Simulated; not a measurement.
Starting geometry of a relaxation of a model of amorphous Al30O46 on fcc Al (001), as a machine-learned potential (CHGNet) left it. It is a model cell: composition and starting density were chosen by hand.

```xyz
121
Lattice="8.5731 0.0000 0.0000 0.0000 8.5731 0.0000 0.0000 0.0000 22.6071" Properties=species:S:1:pos:R:3 pbc="T T T"
Al     0.5158     8.1473    22.5730
Al     0.6798     3.0012    22.5426
Al     0.0985     5.5802     0.4098
Al     3.3515     8.3779     0.1294
Al     3.2036     2.4521     0.0167
Al     3.0868     5.5310     0.3746
Al     6.0310     8.3421    22.4978
Al     6.1881     2.6884     0.2012
Al     5.8634     5.7961     0.2726
Al     1.3130     1.2878     2.0681
Al     1.4445     4.1304     2.3273
Al     1.4786     7.0565     2.3387
Al     4.2315     1.3341     2.3057
Al     4.2495     4.1467     2.3865
Al     4.2918     7.0859     2.3258
Al     7.0763     1.3050     2.3281
Al     7.0805     4.2086     2.3103
Al     7.1894     7.1034     2.3526
Al     0.0774     8.5117     4.3280
Al     0.0114     2.7239     4.2270
Al     0.0444     5.6336     4.2851
Al     2.8138     8.5173     4.2878
Al     2.7798     2.7061     4.3040
Al     2.8288     5.6318     4.3171
Al     5.6954     8.4953     4.2924
Al     5.6674     2.7442     4.3142
Al     5.6884     5.6281     4.2575
Al     1.4207     1.3608     6.6226
Al     1.4434     4.1589     6.2909
Al     1.5046     7.1509     6.3893
Al     4.2215     1.3096     6.2108
Al     4.1939     4.2083     6.2816
Al     4.2716     7.0077     6.2417
Al     7.2123     1.3358     6.2187
Al     7.1398     4.1726     6.1064
Al     7.1433     7.0770     6.1691
Al     8.3099     8.3896     8.3728
Al     8.4165     2.8332     8.4376
Al     8.4598     5.5948     7.9932
Al     2.7949     8.0478     8.7357
Al     3.0638     2.7488     8.4643
Al     2.4517     5.2671     8.7048
Al     5.5847     8.4889     8.0924
Al     5.7335     2.7580     7.9944
Al     5.7552     5.5428     8.1433
Al     6.1099     2.7370    18.4595
Al     2.8399     6.6227    15.8098
Al     7.4513     1.1972    14.2767
Al     0.6639     7.1389    10.5988
Al     3.2120     8.0725    20.0569
Al     1.7071     0.8078    15.4301
Al     6.8361     5.9150    11.7564
Al     6.6512     4.2104    16.2610
Al     4.5202     3.4151    14.2017
Al     5.4893     8.0388    10.9970
Al     1.8189     2.4111    19.4260
Al     0.2939     2.5585    16.5910
Al     4.0008     0.4322    17.6421
Al     5.8945     2.5606    12.1534
Al     6.0532     6.3819    14.8381
Al     6.4338     0.7520    16.6305
Al     2.7604     3.2043    11.5548
Al     7.6727     5.0153    20.0612
Al     7.4313     1.4241    20.3612
Al     6.2810     6.9937    18.0681
Al     1.9751     5.4003    18.8780
Al     7.8546     1.0006    10.9401
Al     1.4780     4.2493    14.4111
Al     2.6762     0.1825    12.3559
Al     0.4468     7.0471    13.6616
Al     4.5586     4.1666    20.4586
Al     3.2926     3.7763    17.1017
Al     0.1720     7.9719    18.8720
Al     8.4606     3.7569    11.6682
Al     4.6553     0.1107    14.1592
O      4.3134     6.8775    14.8489
O      7.3797     6.3666    13.5717
O      7.5383     6.6317    19.2958
O      0.0341     3.8828    15.3490
O      8.5215     2.6473    10.2887
O      6.7152     4.1111    11.9141
O      3.0852     1.0545    19.1348
O      1.4292     3.8192    12.6698
O      0.3060     0.0007    14.5247
O      4.7142     2.8218    21.6184
O      4.4879     5.4642    21.6490
O      7.5716     8.1900    17.4571
O      6.4944     5.9850    16.5781
O      1.7958     2.8885    17.6014
O      2.6602     5.4733    17.1552
O      4.4226     8.2163     9.5531
O      3.2499     4.1223    19.2503
O      4.2550     3.4899    12.4432
O      2.5931     8.2157    16.5456
O      1.9655     2.6274    21.2242
O      7.5849     8.5707    21.4962
O      1.5872     6.0387    14.6318
O      7.7966     1.8951    12.6344
O      7.6950     2.7176    21.6081
O      3.0619     3.7282    15.1490
O      7.2914     5.5140    21.7186
O      2.0164     8.1973    21.5100
O      2.4703     1.5266    11.3333
O      8.5656     5.5707    11.2291
O      6.3208     8.3589    14.8999
O      6.1136     4.2240    19.6095
O      5.0470     3.5542    17.1358
O      2.8033     3.9634     9.9764
O      2.3230     6.6520     9.9042
O      4.6322     7.5201    18.6131
O      0.3998     1.1148    19.4616
O      1.4378     7.4975    12.2498
O      1.7607     7.1336    19.1777
O      0.6724     4.4266    19.5501
O      4.5516     8.3161    21.3237
O      5.4566     1.8729    13.8575
O      4.3563     8.1556    12.4040
O      7.5453     3.3716    17.5456
O      6.0103     1.2362    10.9925
O      2.9091     0.6875    14.0809
O      5.7870     4.5264    14.7064
```

Computed with PBE, scalar-relativistic without spin-orbit coupling (plane waves to 420 eV, PAW). Sampling: a 2×2×1 Γ-centred mesh; Fermi-Dirac width 0.1 eV; no spin polarisation, though the count of electrons is odd. The cell may change along c alone.

Bonds are counted up to Al-Al 2.66 Å, Al-O 2.32 Å, O-O 1.58 Å. Two cations that share two anions don't count as bonded, nor two that share one unless they lie closer than Al-Al 2.59 Å.

Task: What does the relaxation do?

Result: The energy falls by 27 meV/atom in 24 steps, and the largest force component goes from 1.23 to 0.026 eV/Å. The run converged. The volume changes by +1.1 %, to 1679.9 Å³ (the energy change holds a step of up to some meV/atom where a fresh plane-wave basis is taken at the new cell). Stress components of up to 1.8 GPa stay. Mean coordination at one set of cut-offs (metal atoms count anions alone where O, N, F or Cl are present; crystal and film together): Al 1.87 to 1.85, O 3.04 to 3.02.

Task: Which 6 atoms move most, and how (Å, apart from the cell's own change and a common shift)?

Result: 
| atom | dx | dy | dz |
|---|---|---|---|
| Al50 | -1.24 | 0.85 | 0.39 |
| Al1 | -1.22 | 0.08 | 0.10 |
| Al4 | -1.07 | -0.48 | 0.19 |
| O102 | -1.14 | 0.07 | 0.30 |
| O115 | -1.15 | 0.11 | 0.23 |
| O96 | -1.04 | 0.05 | -0.12 |
